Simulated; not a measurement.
Calculation: PBE (plane waves to 420 eV, PAW).

Electrostatic potential energy of an electron, averaged over planes parallel to the surface, in eV from the Fermi level, for H on the 1x1 (001) surface of TiAl3 (cut with top plane 2 Al), one in a 2x2 cell, started at the site 'top Al':

```json
[
 {"z (Å)": "5.54", "V (eV)": "4.26"},
 {"z (Å)": "5.83", "V (eV)": "4.25"},
 {"z (Å)": "6.12", "V (eV)": "4.25"},
 {"z (Å)": "6.42", "V (eV)": "4.24"},
 {"z (Å)": "6.71", "V (eV)": "4.23"},
 {"z (Å)": "7.00", "V (eV)": "4.20"},
 {"z (Å)": "7.29", "V (eV)": "4.14"},
 {"z (Å)": "7.58", "V (eV)": "4.02"},
 {"z (Å)": "7.88", "V (eV)": "3.78"},
 {"z (Å)": "8.17", "V (eV)": "3.29"},
 {"z (Å)": "8.46", "V (eV)": "2.33"},
 {"z (Å)": "8.75", "V (eV)": "0.51"},
 {"z (Å)": "9.04", "V (eV)": "-2.86"},
 {"z (Å)": "9.33", "V (eV)": "-5.86"},
 {"z (Å)": "9.62", "V (eV)": "-6.62"},
 {"z (Å)": "9.92", "V (eV)": "-6.58"},
 {"z (Å)": "10.21", "V (eV)": "-6.06"},
 {"z (Å)": "10.50", "V (eV)": "-4.02"},
 {"z (Å)": "10.79", "V (eV)": "-2.05"},
 {"z (Å)": "11.08", "V (eV)": "-3.77"},
 {"z (Å)": "11.38", "V (eV)": "-7.41"},
 {"z (Å)": "11.67", "V (eV)": "-9.48"},
 {"z (Å)": "11.96", "V (eV)": "-9.66"},
 {"z (Å)": "12.25", "V (eV)": "-8.14"},
 {"z (Å)": "12.54", "V (eV)": "-4.88"},
 {"z (Å)": "12.83", "V (eV)": "-1.79"},
 {"z (Å)": "13.12", "V (eV)": "-2.14"},
 {"z (Å)": "13.42", "V (eV)": "-4.87"},
 {"z (Å)": "13.71", "V (eV)": "-6.29"},
 {"z (Å)": "14.00", "V (eV)": "-6.53"},
 {"z (Å)": "14.29", "V (eV)": "-6.31"},
 {"z (Å)": "14.58", "V (eV)": "-4.94"},
 {"z (Å)": "14.88", "V (eV)": "-2.19"},
 {"z (Å)": "15.17", "V (eV)": "-1.70"},
 {"z (Å)": "15.46", "V (eV)": "-4.70"},
 {"z (Å)": "15.75", "V (eV)": "-8.03"},
 {"z (Å)": "16.04", "V (eV)": "-9.60"},
 {"z (Å)": "16.33", "V (eV)": "-9.44"},
 {"z (Å)": "16.62", "V (eV)": "-7.46"},
 {"z (Å)": "16.92", "V (eV)": "-3.92"},
 {"z (Å)": "17.21", "V (eV)": "-2.07"},
 {"z (Å)": "17.50", "V (eV)": "-3.86"},
 {"z (Å)": "17.79", "V (eV)": "-5.91"},
 {"z (Å)": "18.08", "V (eV)": "-6.51"},
 {"z (Å)": "18.38", "V (eV)": "-6.57"},
 {"z (Å)": "18.67", "V (eV)": "-5.80"},
 {"z (Å)": "18.96", "V (eV)": "-2.87"},
 {"z (Å)": "19.25", "V (eV)": "0.55"},
 {"z (Å)": "19.54", "V (eV)": "2.41"},
 {"z (Å)": "19.83", "V (eV)": "3.15"},
 {"z (Å)": "20.12", "V (eV)": "3.68"},
 {"z (Å)": "20.42", "V (eV)": "4.18"},
 {"z (Å)": "20.71", "V (eV)": "4.38"},
 {"z (Å)": "21.00", "V (eV)": "4.48"},
 {"z (Å)": "21.29", "V (eV)": "4.52"},
 {"z (Å)": "21.58", "V (eV)": "4.54"},
 {"z (Å)": "21.88", "V (eV)": "4.54"},
 {"z (Å)": "22.17", "V (eV)": "4.55"},
 {"z (Å)": "22.46", "V (eV)": "4.55"},
 {"z (Å)": "22.75", "V (eV)": "4.55"},
 {"z (Å)": "23.04", "V (eV)": "4.55"},
 {"z (Å)": "23.33", "V (eV)": "4.55"},
 {"z (Å)": "23.62", "V (eV)": "4.55"},
 {"z (Å)": "23.92", "V (eV)": "4.55"},
 {"z (Å)": "24.21", "V (eV)": "4.55"}
]
```

Set-up: 41 atoms, 8.4 Å thick at the start under the adsorbate (thin: gaps and levels are the slab's own); mesh 4x4x1; 0.1 eV smearing; dipole correction on; 16 atoms held, the rest relaxed; start symmetry kept, larger cells not searched; no spin, no spin-orbit, no U, no dispersion correction. At the end it is bonded to Al. In PBE it is, or lies within 0.03 eV of, the lowest of the starts that converged.

The vacuum level lies 4.55 eV above the Fermi level over the top face and 4.26 eV above it under the bottom face.
